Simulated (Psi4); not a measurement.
Psi4 1.11, MP2/cc-pvdz, freeze_core True: Cc1csc(S(=O)(=O)c2cc3c(s2)-c2sccc2C3(C)C)c1, 36 atoms. The geometry is a generated start, not checked to be a minimum at this level.

- task: energy
- method: mp2
- basis: cc-pvdz
- freeze_core: true
- scf_type: df (default)
- guess: auto, which took SAD (default)
- diis_max_vecs: 10 (default)
- scf_initial_accelerator: adiis (default)
- e_convergence: 1e-08 (default)
- d_convergence: 1e-08 (default)
- basis functions: 394

On 4 threads. Build: conda-forge: OpenMP (LLVM), MKL, Libint2. Each setting ran once; only counts and results are compared.

Values of memory tried: 8 GB, 4 GB, 2 GB, 1 GB, 0.5 GB, 0.3 GB.

Question: How low can the memory setting go, and what changes on the way?

Answer: It runs down to 0.3 GB, the lowest tried, with the same result. At 8 GB: SCF: fitted integrals in core. From 1 GB down: SCF: fitted integrals on disk.

| memory | path | peak memory |
|---|---|---|
| 8 GB | SCF: fitted integrals in core | 2.9 GiB |
| 4 GB | SCF: fitted integrals in core | 2.9 GiB |
| 2 GB | SCF: fitted integrals in core | 2.2 GiB |
| 1 GB | SCF: fitted integrals on disk | 1.4 GiB |
| 0.5 GB | SCF: fitted integrals on disk | 0.95 GiB |
| 0.3 GB | SCF: fitted integrals on disk | 0.83 GiB |

Peak memory is the kernel's count for the largest process, libraries included and scratch files not. The peak passes the setting at 2 GB, 1 GB, 0.5 GB, 0.3 GB: it is no hard cap.
